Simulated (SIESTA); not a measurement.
Input and output of a self-consistent single point for Be3Fe (P1, 4 atoms in the cell) (SIESTA).

Computed with GGA PBEsol, numerical atomic orbitals TZP, PseudoDojo PBEsol standard norm-conserving potentials (rewritten from UPF to PSML) (SIESTA 5.4.2).

The change in words: lattice scaled by 0.98. Reference geometry:
```
CELL_PARAMETERS angstrom
      3.23900     0.00000     0.00000
      0.00000     3.23900     0.00000
      0.00000     0.00000     3.23900
ATOMIC_POSITIONS crystal
  Be 0.00634 0.49949 0.49939
  Be 0.49241 0.00658 0.50304
  Be 0.49539 0.50074 0.99352
  Fe 0.00586 0.99318 0.00404
```
Moments meant for the start (each program seeds them in its own way; μB, in the order of the atoms Be Be Be Fe): 0.0 0.0 0.0 4.0.

Reference input (self-consistent single point, DFT, GGA PBEsol, numerical atomic orbitals TZP, PseudoDojo PBEsol standard norm-conserving potentials (rewritten from UPF to PSML)): XC.functional = GGA; XC.authors = PBEsol; potentials = PseudoDojo PBEsol standard; PAO.BasisSize = TZP; PAO.EnergyShift = 0.005 Ry; MeshCutoff = 350 Ry; kgrid.MonkhorstPack = 6 6 6; OccupationFunction = MP; OccupationMPOrder = 0; ElectronicTemperature = 2320.9 K; Spin = polarized; DM.InitSpin = [1 +0.00, 2 +0.00, 3 +0.00, 4 +4.00]. This run's input differs from it in these lines:

```diff
@@ -12,5 +12,5 @@
 %block LatticeVectors
-     3.239000000    0.000000000    0.000000000
-     0.000000000    3.239000000    0.000000000
-     0.000000000    0.000000000    3.239000000
+     3.174220000    0.000000000    0.000000000
+     0.000000000    3.174220000    0.000000000
+     0.000000000    0.000000000    3.174220000
 %endblock LatticeVectors
@@ -18,6 +18,6 @@
 %block AtomicCoordinatesAndAtomicSpecies
-     0.020541738    1.617861066    1.617520971  1
-     1.594925707    0.021325576    1.629362755  1
-     1.604555254    1.621913055   -0.020979003  1
-     0.018977301   -0.022099697    0.013095277  2
+     0.020130903    1.585503845    1.585170552  1
+     1.563027193    0.020899064    1.596775500  1
+     1.572464149    1.589474794   -0.020559423  1
+     0.018597755   -0.021657703    0.012833371  2
 %endblock AtomicCoordinatesAndAtomicSpecies
```

Log, with long lists cut:

```
        iscf     Eharris(eV)        E_KS(eV)     FreeEng(eV)     dDmax    Ef(eV) dHmax(eV)
   scf:    1    -4307.151771    -4489.691439    -4489.735005  7.068208-10.672906 45.586959
     spin moment: {S} , |S| = {        0.0        0.0    2.12340 }     2.12340
   scf:    2    -4558.033105    -4531.090804    -4531.115948  3.622951-12.764747 18.730038
     spin moment: {S} , |S| = {        0.0        0.0    2.47383 }     2.47383
   scf:    3    -4539.612981    -4539.636442    -4539.659180  1.707445-13.948825  2.415198
     spin moment: {S} , |S| = {        0.0        0.0    2.04856 }     2.04856
   [... lines left out ...]
     spin moment: {S} , |S| = {        0.0        0.0    1.59062 }     1.59062
   scf:   17    -4539.917935    -4539.917926    -4539.939395  0.000396-13.766461  0.000227
     spin moment: {S} , |S| = {        0.0        0.0    1.59084 }     1.59084
   scf:   18    -4539.917919    -4539.917923    -4539.939395  0.000169-13.766408  0.000717
     spin moment: {S} , |S| = {        0.0        0.0    1.59076 }     1.59076
   scf:   19    -4539.917931    -4539.917927    -4539.939395  0.000098-13.766463  0.000075
     spin moment: {S} , |S| = {        0.0        0.0    1.59085 }     1.59085
SCF Convergence by DM+H criterion
max |DM_out - DM_in|         :     0.0000983053
max |H_out - H_in|      (eV) :     0.0000749177
SCF cycle converged after 19 iterations

Using DM_out to compute the final energy and forces

siesta: E_KS(eV) =            -4539.9179

siesta: E_KS - E_eggbox =     -4539.9179

siesta: Atomic forces (eV/Ang):
     1   -0.252729   -0.066387    0.051269
     2    0.423815   -0.259631   -0.077117
     3    0.322888   -0.100623    0.256208
     4   -0.521110    0.442909   -0.231289
   Tot   -0.027135    0.016267   -0.000930
   Max    0.521110
   Res    0.292279    sqrt( Sum f_i^2 / 3N )
   Max    0.521110    constrained

Stress tensor Voigt[x,y,z,yz,xz,xy] (kbar):      -54.88      -56.78      -55.00       -1.86       -0.90        1.44
(Free)E + p*V (eV/cell)    -4538.8305
   [... lines left out ...]
siesta: FreeEng =     -4539.939395
siesta: Cell volume =         31.982402 Ang**3
siesta:          55.55115373         41.61740626  kBar
   [... lines left out ...]

             -0.082  -0.045  -0.082  -0.045  -0.070  -0.069  -0.021  -0.070

             -0.021

mulliken: Qtot =       13.205

Mulliken Atomic Populations:
Atom #   charge [q] valence [e]      Sz [e]  Species
     1    -0.077203    4.077203   -0.017668  Be
     2    -0.077311    4.077311   -0.017860  Be
     3    -0.076930    4.076930   -0.017970  Be
     4     0.231443   15.768557    1.644352  Fe
 Total    -0.000000                1.590854
```

The run converged in 19 iterations. Against the reference run the free energy falls by 2.9 meV/atom, the pressure goes from -6.12 to 5.56 GPa, the largest force goes from 0.623 to 0.722 eV/Å and the size of the net moment moves little (0.41 to 0.40 μB/atom).

The starting cell comes from a database of computed structures (which also holds hypothetical and non-ambient phases and stackings), without a prior relaxation at this level. Its atoms were displaced at random from the sites of space group no. 221. For this run, on top of that: lattice scaled by 0.98. With one magnetic atom in the cell only a parallel order is possible. Values carry the incompleteness of an atom-centred basis. With a pressure of about 6 GPa the cell is away from its equilibrium volume at this level.

Cost on one core of a shared machine: roughly 70 s.
